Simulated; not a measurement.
Several settings converged on TiB₂ (P6mm, 3 atoms in the cell)

```xyz
3
Lattice="1.5074 -2.6109 0.0000 1.5074 2.6109 0.0000 0.0000 0.0000 3.2138" Properties=species:S:1:pos:R:3 pbc="T T T"
Ti     0.0000     0.0000     0.0500
B      1.5074     0.8703     1.6069
B      1.5074    -0.8703     1.6069
```

Base method: PBE (plane waves, PAW).

Base settings: basis.ecutwfc = 30.9 Ry; kpoints.mp_grid.grid = 13 13 10; hamiltonian.xc = pbe; hamiltonian.pseudopotentials = {kind: paw} (the program's default PAW files); scf.occupations.method = fermi_dirac; scf.occupations.width = 0.0073 Ry.

The count of work is k-points × plane waves × bands × iterations; it is no time. 

**The width of Fermi-Dirac smearing**

In this ladder: kpoints.mp_grid.grid = 21 21 16.

Narrow widths need finer meshes than wide ones, so the last steps can hold mesh noise.

Only quantities that move along the ladder and can be compared are tabulated; pressure and forces are left out, as mesh noise rules them at narrow widths.

| scf.occupations.width | free energy less the last step's (meV/atom) | energy extrapolated to zero width less the last step's (meV/atom) |
|---|---|---|
| 0.0735 Ry | -450.22 | 100.75 |
| 0.0367 Ry | -77.81 | 20.58 |
| 0.022 Ry | -21.73 | 4.28 |
| 0.0147 Ry | -8.24 | 1.12 |
| 0.0073 Ry | -1.43 | 0.10 |
| 0.0037 Ry | 0.00 | 0.00 |

Widest scf.occupations.width that holds the energy extrapolated to zero width within 2 meV/atom of the last step, with all finer ones: 0.0147 Ry; the step before is off by 4.3 meV/atom.

Widest scf.occupations.width that holds the free energy within 5 meV/atom of the last step, with all finer ones: 0.0073 Ry; the step before is off by 8.2 meV/atom.

The extrapolation to zero width removes most of the smearing's effect on the energy.

**The width of Methfessel-Paxton smearing**

In this ladder: kpoints.mp_grid.grid = 21 21 16; scf.occupations.method = methfessel_paxton.

Narrow widths need finer meshes than wide ones, so the last steps can hold mesh noise.

Only quantities that move along the ladder and can be compared are tabulated; pressure and forces are left out, as mesh noise rules them at narrow widths.

| scf.occupations.width | free energy less the last step's (meV/atom) |
|---|---|
| 0.0735 Ry | 9.32 |
| 0.0367 Ry | 0.95 |
| 0.022 Ry | 0.18 |
| 0.0147 Ry | 0.03 |
| 0.0073 Ry | -0.01 |
| 0.0037 Ry | 0.00 |

Widest scf.occupations.width that holds the free energy within 5 meV/atom of the last step, with all finer ones: 0.0367 Ry; the step before is off by 9.3 meV/atom.

**The mesh under tetrahedron occupations**

In this ladder: scf.occupations.method = tetrahedron; scf.occupations.width = default.

Only quantities that move along the ladder and can be compared are tabulated.

```csv
kpoints.mp_grid.grid,free energy less the last step's (meV/atom),pressure (GPa),largest difference of a force vector from the last step's (eV/Å),count of work / last
5 5 4,8.31,4.51,0.029,0.014
7 7 5,8.64,4.46,0.030,0.022
8 8 7,-1.68,4.23,0.006,0.036
10 10 8,2.38,4.33,0.009,0.063
12 12 10,0.34,4.26,0.010,0.10
15 15 12,0.17,4.26,0.004,0.17
19 19 15,-0.01,4.26,0.002,0.29
23 23 19,-0.08,4.26,0.000,0.51
29 29 24,0.00,4.26,0.000,1.0
```

Coarsest kpoints.mp_grid.grid that holds the free energy within 2 meV/atom of the last step, with all finer ones: 12 12 10, at 0.10 of the last step's count of work; the step before is off by 2.4 meV/atom.

Coarsest kpoints.mp_grid.grid that holds the forces within 0.02 eV/Å of the last step, with all finer ones: 8 8 7, at 0.036 of the last step's count of work; the step before is off by 0.030 eV/Å.

Coarsest kpoints.mp_grid.grid that holds the pressure within 0.1 GPa of the last step, with all finer ones: 8 8 7, at 0.036 of the last step's count of work; the step before is off by 0.20 GPa.

Two neighbours can agree and both be off: 5 5 4 and 7 7 5 differ by 0.33 meV/atom in the free energy, yet lie about 8.6 meV/atom from the last step.

On the base run: the starting cell has typed, rounded lattice constants, without a prior relaxation at this level. Its lattice was rescaled by up to half a per cent. One atom was moved a little off its site on purpose. Spin polarisation is off. In the base run, with a pressure of about 4 GPa the cell is away from its equilibrium volume at this level. The program's pressure includes its estimate of the finite-basis (Pulay) stress.

Left out of this page: 4 runs of the series outside the window shown, repeating another row's setting, or not comparable.

Keys are those of the program.
